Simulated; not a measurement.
A bare Re wire along [11-20], 9 atoms a period, stretched and compressed along its axis from its relaxed period of 2.682 Å, atoms relaxed at each length.

Calculation: PBE (plane waves to 420 eV, PAW). Mesh 1×1×22. No spin polarisation, so a magnetic state wasn't tested. Isolated but for its images some 11 Å away. An idealised model, cut from the bulk lattice. It keeps the symmetry and period of its start, so it need not be a minimum against all distortions. Values not marked SOC lack spin–orbit coupling. Buckling under compression is shut out by symmetry and the short period. Energies are free energies at a Fermi–Dirac width of 0.05 eV, from the unstrained cell.

| strain (%) | energy (meV a period) | axial force (nN) |
|---|---|---|
| -3.0 | +240 | -9.65 |
| -1.5 | +59 | -4.75 |
| 0.0 | 0 | +0.02 |
| +1.5 | [?] | [?] |
| +3.0 | [?] | [?] |
| +6.0 | +475 | +7.15 |

**Question.** Some entries are withheld; supply them.

**Answer.** 
- +1.5, energy (meV a period): +51
- +1.5, axial force (nN): +3.76
- +3.0, energy (meV a period): +167
- +3.0, axial force (nN): +5.12
